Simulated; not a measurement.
Start of a relaxation of Sc-slab on MoSe2 (a run towards one local minimum of the spacing) (MoSe2 trigonal-prismatic (1H); facing atoms over hollows or bridges; layers strained to one cell):

```yaml
crystal:
  lattice:
    - [3.28228, 0.00000, 0.00000]
    - [-1.64114, 2.84254, 0.00000]
    - [0.00000, 0.00000, 31.89000]
  atoms:
    - { symbol: Se, position: [0.66667, 0.33333, 0.28222] }
    - { symbol: Mo, position: [0.33333, 0.66667, 0.33459] }
    - { symbol: Se, position: [0.66667, 0.33333, 0.38696] }
    - { symbol: Sc, position: [0.33333, 0.66667, 0.47789] }
    - { symbol: Sc, position: [0.66667, 0.33333, 0.55786] }
    - { symbol: Sc, position: [0.33333, 0.66667, 0.63782] }
    - { symbol: Sc, position: [0.66667, 0.33333, 0.71778] }
```

The numbers are results of PBE+D3(BJ) (plane waves to 420 eV, PAW), not measurements. Spin–orbit coupling is left out; the runs are not spin-polarised. Its k-point mesh 15×15×1, Fermi–Dirac width 0.05 eV. A dipole correction is on.

Held fixed: the whole cell; x and y of atoms 6, 7 are held; free forces relaxed under 0.012 eV/Å.

Question: What does it relax into, and how much energy is released?

Answer: The energy falls by 0.579 eV, and the end has space group P3m1, which the start had and the run cannot lower; the largest move of an atom within the cell is 0.556 Å (Se3).

```yaml
crystal:
  lattice:
    - [3.28228, 0.00000, 0.00000]
    - [-1.64114, 2.84254, 0.00000]
    - [0.00000, 0.00000, 31.89000]
  atoms:
    - { symbol: Se, position: [0.66667, 0.33333, 0.29671] }
    - { symbol: Mo, position: [0.33333, 0.66667, 0.34896] }
    - { symbol: Se, position: [0.66667, 0.33333, 0.40438] }
    - { symbol: Sc, position: [0.33333, 0.66667, 0.46647] }
    - { symbol: Sc, position: [0.66667, 0.33333, 0.54704] }
    - { symbol: Sc, position: [0.33333, 0.66667, 0.62681] }
    - { symbol: Sc, position: [0.66667, 0.33333, 0.70474] }
```
